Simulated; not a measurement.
```yaml
crystal:
  lattice:
    - [5.77000, 0.00000, 0.00000]
    - [0.00000, 5.77000, 0.00000]
    - [0.00000, 0.00000, 63.82090]
  atoms:
    - { symbol: Cs, position: [0.00000, 0.00000, 0.99518] }
    - { symbol: I, position: [0.50000, 0.50000, 0.00185] }
    - { symbol: Ge, position: [0.50000, 0.50000, 0.04600] }
    - { symbol: I, position: [0.50000, 0.00000, 0.05349] }
    - { symbol: I, position: [0.00000, 0.50000, 0.05349] }
    - { symbol: Cs, position: [0.00000, 0.00000, 0.10110] }
    - { symbol: I, position: [0.50000, 0.50000, 0.10228] }
    - { symbol: Ge, position: [0.50000, 0.50000, 0.14577] }
    - { symbol: I, position: [0.50000, 0.00000, 0.15366] }
    - { symbol: I, position: [0.00000, 0.50000, 0.15366] }
    - { symbol: Cs, position: [0.00000, 0.00000, 0.20236] }
    - { symbol: I, position: [0.50000, 0.50000, 0.20295] }
    - { symbol: Ge, position: [0.50000, 0.50000, 0.24636] }
    - { symbol: I, position: [0.50000, 0.00000, 0.25421] }
    - { symbol: I, position: [0.00000, 0.50000, 0.25421] }
    - { symbol: Cs, position: [0.00000, 0.00000, 0.30286] }
    - { symbol: I, position: [0.50000, 0.50000, 0.30337] }
    - { symbol: Ge, position: [0.50000, 0.50000, 0.34679] }
    - { symbol: I, position: [0.50000, 0.00000, 0.35458] }
    - { symbol: I, position: [0.00000, 0.50000, 0.35458] }
    - { symbol: Cs, position: [0.00000, 0.00000, 0.40321] }
    - { symbol: I, position: [0.50000, 0.50000, 0.40389] }
    - { symbol: Ge, position: [0.50000, 0.50000, 0.44730] }
    - { symbol: I, position: [0.50000, 0.00000, 0.45507] }
    - { symbol: I, position: [0.00000, 0.50000, 0.45507] }
    - { symbol: Cs, position: [0.00000, 0.00000, 0.50358] }
    - { symbol: I, position: [0.50000, 0.50000, 0.50419] }
    - { symbol: Ge, position: [0.50000, 0.50000, 0.54760] }
    - { symbol: I, position: [0.50000, 0.00000, 0.55532] }
    - { symbol: I, position: [0.00000, 0.50000, 0.55532] }
    - { symbol: Cs, position: [0.00000, 0.00000, 0.60397] }
    - { symbol: I, position: [0.50000, 0.50000, 0.60460] }
    - { symbol: Ge, position: [0.50000, 0.50000, 0.64798] }
    - { symbol: I, position: [0.50000, 0.00000, 0.65575] }
    - { symbol: I, position: [0.00000, 0.50000, 0.65575] }
    - { symbol: Cs, position: [0.00000, 0.00000, 0.70425] }
    - { symbol: I, position: [0.50000, 0.50000, 0.70477] }
    - { symbol: Ge, position: [0.50000, 0.50000, 0.74816] }
    - { symbol: I, position: [0.50000, 0.00000, 0.75594] }
    - { symbol: I, position: [0.00000, 0.50000, 0.75594] }
    - { symbol: Cs, position: [0.00000, 0.00000, 0.80415] }
    - { symbol: I, position: [0.50000, 0.50000, 0.80527] }
    - { symbol: Ge, position: [0.50000, 0.50000, 0.84877] }
    - { symbol: I, position: [0.50000, 0.00000, 0.85633] }
    - { symbol: I, position: [0.00000, 0.50000, 0.85633] }
    - { symbol: Cs, position: [0.00000, 0.00000, 0.90154] }
    - { symbol: Br, position: [0.50000, 0.50000, 0.90504] }
    - { symbol: Ca, position: [0.50000, 0.50000, 0.94806] }
    - { symbol: Br, position: [0.50000, 0.00000, 0.95414] }
    - { symbol: Br, position: [0.00000, 0.50000, 0.95414] }
```

Level of theory: PBE (plane waves to 420 eV, PAW). Scalar-relativistic, without spin–orbit coupling; PBE gaps are too small against experiment; with elements this heavy it can move edges by tenths of an eV. Its k-point mesh 4×4×1, Fermi–Dirac width 0.01 eV.

Question: This cell holds two materials in layers. Name them, and give its gap.

Answer: A (001) superlattice of 9 unit cells of CsGeI3 and 1 of CsCaBr3 (both in the cubic perovskite type), in-plane lattice that of CsCaBr3; the cell holds Cs10I27Ge9Br3Ca1 (CsGeI3 and CsCaBr3 held in this type, which need not be the stable form; untilted, as the cell's symmetry holds it, where a distortion can lie lower; ending in P4mm with a mean c/a of 1.11, so no longer cubic).
in-plane strain of CsGeI3 on this lattice: -3.64 %; its layers are polar, with every Ge shifted off-centre the same way along the normal, which goes with the long c axis
PBE gap of the superlattice over the mesh and listed points off it: 0.74 eV
